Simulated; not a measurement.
Output of an unnamed-code run (abridged):

```
WARN dft: RAYON_NUM_THREADS=1 ignored (pool sized by the plan → 1); use --threads N
Pseudopotentials: kind: paw
Pseudopotential: V, paw, valence charge 13
Pseudopotential: Fe, paw, valence charge 16
Crystal: 4 atoms, lattice volume = 47.678 Å³
Basis set: ecut = 420 eV, 941 PW (Γ)
Bands: 45, of which v1, the nominal top of the filled ones, is band 31 counted from 1 (30 counted from 0)
Symmetry: 8 space group operations
Space group: I4mm (ITA 107), of the structure as read, at distance tolerance 3.6e-5 Å
Magnetic group: BNS 107.227 (UNI 887), of the structure as read, at distance tolerance 3.6e-5 Å
k-points: 18 of 125 (time reversal used)
PAW frozen core: V, regenerated for the run's functional, and the local potential with it
PAW frozen core: Fe, regenerated for the run's functional, and the local potential with it
Initial density: superposition of atomic densities (chi_scale 0.1, normalization cell)
Starting moments: Σ|m| = 14 μB on 4 of 4 sites
Initial wavefunctions: pseudopotential atomic-orbital guess
Eigensolver: davidson
Functional: x = slater, c = lda
SCF iter   1: F=—  HF=-16124.562006 eV  |F-HF|=—  |Δ(HF+E_count)|=         —  Δρ=2.69e-1 (↑2.69e-1 ↓1.46e-1)  dr2=7.10e0  dr2_m=1.81e1  M=5.320 μB ∫|m|=6.024 μB  β_m=0.30  ethr=3.10e-3  ⟨swp⟩=5.5  Hψ=5167  notcnv=0  defer=7
Mixer restart at iter 1: flushing history
all-band conjugate gradients solve this SCF's bands
preconditioner: auto → Kerker (q_TF=auto, 2.843 Å⁻¹)
spin=Collinear: Kerker preconditioning applied to the charge; magnetization (m = ρ↑ − ρ↓) channel mixes plain (no charge-response kernel on spin).
SCF iter   2: F=—  HF=-16120.310575 eV  |F-HF|=—  |Δ(HF+E_count)|=    4.25e0  Δρ=1.57e-1 (↑1.57e-1 ↓1.15e-1)  dr2=1.42e0  dr2_m=7.91e0  M=5.420 μB ∫|m|=6.500 μB  β_m=0.54  ethr=3.10e-3  ⟨swp⟩=2.4  Hψ=2746  notcnv=0  defer=174
SCF iter   3: F=—  HF=-16120.415811 eV  |F-HF|=—  |Δ(HF+E_count)|=   1.05e-1  Δρ=4.67e-2 (↑4.67e-2 ↓3.32e-2)  dr2=2.26e-1  dr2_m=6.12e-1  M=5.129 μB ∫|m|=6.598 μB  β_m=0.56  ethr=2.34e-3  ⟨swp⟩=2.8  Hψ=2749  notcnv=0  defer=174
SCF iter   4: F=—  HF=-16120.548920 eV  |F-HF|=—  |Δ(HF+E_count)|=   1.33e-1  Δρ=1.31e-2 (↑6.26e-3 ↓1.31e-2)  dr2=1.18e-1  dr2_m=1.29e-2  M=5.055 μB ∫|m|=6.725 μB  β_m=0.70  ethr=3.71e-4  ⟨swp⟩=2.2  Hψ=2995  notcnv=0  defer=176
SCF iter   5: F=—  HF=-16120.584434 eV  |F-HF|=—  |Δ(HF+E_count)|=   3.55e-2  Δρ=3.89e-3 (↑3.89e-3 ↓2.32e-3)  dr2=1.45e-2  dr2_m=4.06e-4  M=5.004 μB ∫|m|=6.677 μB  β_m=0.77  ethr=1.93e-4  ⟨swp⟩=2.1  Hψ=2463  notcnv=0  defer=176
SCF iter   6: F=—  HF=-16120.583076 eV  |F-HF|=—  |Δ(HF+E_count)|=   1.36e-3  Δρ=3.21e-3 (↑3.21e-3 ↓1.50e-3)  dr2=6.21e-3  dr2_m=5.16e-4  M=5.012 μB ∫|m|=6.649 μB  β_m=0.67  ethr=2.38e-5  ⟨swp⟩=2.0  Hψ=3088  notcnv=0  defer=176
SCF iter   7: F=—  HF=-16120.582008 eV  |F-HF|=—  |Δ(HF+E_count)|=   1.07e-3  Δρ=1.39e-3 (↑1.39e-3 ↓9.94e-4)  dr2=1.33e-3  dr2_m=1.11e-4  M=5.018 μB ∫|m|=6.651 μB  β_m=0.78  ethr=1.02e-5  ⟨swp⟩=2.0  Hψ=2709  notcnv=0  defer=176
SCF iter   8: F=—  HF=-16120.582017 eV  |F-HF|=—  |Δ(HF+E_count)|=   8.80e-6  Δρ=4.29e-4 (↑1.46e-4 ↓4.29e-4)  dr2=1.03e-4  dr2_m=1.93e-5  M=5.019 μB ∫|m|=6.653 μB  β_m=0.89  ethr=2.18e-6  ⟨swp⟩=2.0  Hψ=2134  notcnv=0  defer=176
SCF iter   9: F=—  HF=-16120.582051 eV  |F-HF|=—  |Δ(HF+E_count)|=   3.42e-5  Δρ=1.68e-4 (↑9.90e-5 ↓1.68e-4)  dr2=2.87e-5  dr2_m=1.41e-6  M=5.017 μB ∫|m|=6.650 μB  β_m=0.89  ethr=1.69e-7  ⟨swp⟩=2.0  Hψ=2158  notcnv=0  defer=176
SCF iter  10: F=—  HF=-16120.582050 eV  |F-HF|=—  |Δ(HF+E_count)|=   1.21e-6  Δρ=6.90e-5 (↑4.98e-5 ↓6.90e-5)  dr2=4.81e-6  dr2_m=2.77e-7  M=5.017 μB ∫|m|=6.650 μB  β_m=0.85  ethr=4.70e-8  ⟨swp⟩=2.0  Hψ=2248  notcnv=0  defer=176
SCF iter  11: F=—  HF=-16120.582050 eV  |F-HF|=—  |Δ(HF+E_count)|=   1.83e-7  Δρ=4.05e-5 (↑3.85e-5 ↓4.05e-5)  dr2=1.56e-6  dr2_m=9.32e-8  M=5.018 μB ∫|m|=6.650 μB  β_m=0.87  ethr=7.88e-9  ⟨swp⟩=2.4  Hψ=2411  notcnv=0  defer=176
SCF iter  12: F=—  HF=-16120.582050 eV  |F-HF|=—  |Δ(HF+E_count)|=   1.57e-8  Δρ=1.02e-5 (↑5.75e-6 ↓1.02e-5)  dr2=8.04e-8  dr2_m=5.56e-9  M=5.018 μB ∫|m|=6.650 μB  β_m=0.91  ethr=2.56e-9  ⟨swp⟩=2.1  Hψ=2148  notcnv=0  defer=176
SCF iter  13: F=-16120.582050 eV  HF=-16120.582050 eV  |F-HF|=2.38e-8  |Δ(HF+E_count)|=   1.64e-9  Δρ=3.92e-6 (↑2.61e-6 ↓3.92e-6)  dr2=2.29e-8  dr2_m=3.66e-10  M=5.018 μB ∫|m|=6.650 μB  ethr=1.32e-10  ⟨swp⟩=6.8  Hψ=6455  notcnv=0
SCF 1 converged in 13 iterations: F = -16120.582050 eV  dr2 = 2.29e-8
WARN: the starting moments were not kept: 1 of 4 ended reversed and 3 kept their direction, counting a site from 0.1 μB …
SCF converged after 13 iterations
Magnetization: 5.0176 μB (33.0088 up, 27.9912 down)
Absolute magnetization: 6.6504 μB (∫|ρ↑−ρ↓|, with the PAW one-centre terms)
Spin contamination: 0.3750 ħ² per cell (⟨S²⟩ above its minimum at these occupations)
Per-site moments (μB) at R_I (Å): [(-0.6017696070309538, 1.016351597002611), (1.6650942651251837, 1.016351597002611), (1.665094265125183, 1.016351597002611), (2.449178812226786, 1.0281397191288646)]
Free energy (F): -16120.582050 eV
Harris-Foulkes:  -16120.582050 eV  (|F-HF|=2.38e-8)
Internal energy: -16120.568496 eV  (E = F + TS)
E sigma→0 (E₀):  -16120.575273 eV
Entropy (-TS):   -0.013554 eV (-3.389 meV/atom)
Fermi energy:    17.866837 eV
--- Per-component energies (eV) ---
  E_band       = -803.109952
  E_kinetic    = 1389.700266
  E_local      = -7251.283122  (includes V_loc(G=0)·N_el)
  E_nonlocal   = 622.072873
  E_hartree    = 3073.679220
  E_xc         = -481.183262
  E_vxc        = -620.246901  (∫ρ·V_xc dr)
  E_paw        = -4975.921571  (= ΣΔE_a)
  E_vpaw       = -1090.719904  (= ΣTr[D̂ρ^β])
  E_aug_tail   = 0.002717  (compensation charges beyond the density's cutoff)
  E_ewald      = -8499.186374
  E_core_change = 1.550757  (= ΣΔE_core)
  E_smearing   = -0.013554  (= −TS)
  E_closure    = 0.000000  (closes the sum)
  Σ components = -16120.582050   (vs F -16120.582050, Δ=0.00e0)
--- Forces (eV/Å), atoms counted from 1 ---
  atom   1  V     -0.00000000     0.00000000    -0.29729537
  atom   2  Fe     0.00000000    -0.00000000     0.07730731
  atom   3  Fe    -0.00000000     0.00000000     0.07730731
  atom   4  Fe    -0.00000000    -0.00000000     0.14266496
  max |Σ_I F_I| component: 1.58e-5 eV/Å
--- Stress (GPa, compression-positive) ---
      -21.096342       0.000000       0.000000
        0.000000     -21.096342       0.000000
        0.000000       0.000000     -21.272389
  P = ⅓ Tr σ = -21.1550 GPa (-211.550 kbar)
  The stress holds the Pulay correction. Without it, at fixed plane waves, as pw.x and ABINIT print it: P = -21.3198 GPa
--- Band table (eV; the first three rows and the last of 36) ---
  k-point 0 ↑: bands = ["-69.7851", "-69.2696", "-69.2594", "-45.6515", "-36.2207", "-36.2187", "-36.2187", "-35.7292", "-35.7292", "-35.7268", "-35.6660", "-35.6659", "-35.6659", "-19.8256", "-19.8222", "-19.8222", "9.5453", "13.1888", "13.1902", [...]
  k-point 1 ↑: bands = ["-69.7840", "-69.2691", "-69.2609", "-45.6519", "-36.2267", "-36.2247", "-36.2141", "-35.7228", "-35.7203", "-35.7097", "-35.6892", "-35.6672", "-35.6668", "-19.8270", "-19.8253", "-19.8221", "10.3476", "13.5178", "13.5380", [...]
  k-point 2 ↑: bands = ["-69.7820", "-69.2684", "-69.2634", "-45.6526", "-36.2364", "-36.2345", "-36.2056", "-35.7306", "-35.7049", "-35.7044", "-35.6815", "-35.6742", "-35.6704", "-19.8330", "-19.8251", "-19.8219", "12.3378", "13.0777", "13.3011", [...]
  k-point 17 ↓: bands = ["-67.3821", "-67.3789", "-67.0307", "-46.2486", "-33.9559", "-33.9511", "-33.9148", "-33.8648", "-33.8542", "-33.8449", "-33.5303", "-33.4968", "-33.4933", "-20.4190", "-20.4093", "-20.4072", "13.5143", "13.8269", "13.8904", [...]
```

The structure:

```xyz
4
Lattice="-2.0335 2.0335 2.8826 2.0335 -2.0335 2.8826 2.0335 2.0335 -2.8826" Properties=species:S:1:pos:R:3 pbc="T T T"
V      0.0000     0.0000     2.9326
Fe     0.0000     2.0335     1.4413
Fe     2.0335     0.0000     1.4413
Fe     0.0000     0.0000     0.0000
```
Moments meant for the start (each program seeds them in its own way; μB, in the order of the atoms V Fe Fe Fe): 2.0 4.0 4.0 4.0.

### Question
Write an input that gives this output.

### Answer
Other spellings and defaults could give the same log, and not every line can be read from it. The input that was run (DFT, LDA (PW92), plane waves, default PAW files made with PBE):

Unnamed-code input:
```yaml
# VFe3
crystal:
  lattice:
    - [-2.033457, 2.033457, 2.882644]
    - [2.033457, -2.033457, 2.882644]
    - [2.033457, 2.033457, -2.882644]
  atoms:
    - { symbol: V, position: [0.508673, 0.508673, 0.000000], spin: 2.0 }
    - { symbol: Fe, position: [0.750000, 0.250000, 0.500000], spin: 4.0 }
    - { symbol: Fe, position: [0.250000, 0.750000, 0.500000], spin: 4.0 }
    - { symbol: Fe, position: [0.000000, 0.000000, 0.000000], spin: 4.0 }
basis:
  ecutwfc: 420.0
kpoints:
  mp_grid:
    grid: [5, 5, 5]
hamiltonian:
  xc: lda
  pseudopotentials:
    kind: paw
magnetization:
  spin_polarized: true
scf:
  occupations:
    method: gaussian
    width: 0.1
output:
  forces: true
  eigenvalues: true
  stress: true
```

The starting cell comes from a database of computed structures (which also holds hypothetical and non-ambient phases and stackings), without a prior relaxation at this level. Its lattice was rescaled by up to half a per cent. One atom was moved a little off its site on purpose. The magnetic order is the one reached from the typed start; others were not searched systematically. The program warned that a starting moment was not kept. With a pressure of about -21 GPa the cell is away from its equilibrium volume at this level. The unnamed code's pressure includes its estimate of the finite-basis (Pulay) stress.

The unnamed code is a quantum-chemistry and plane-wave program.
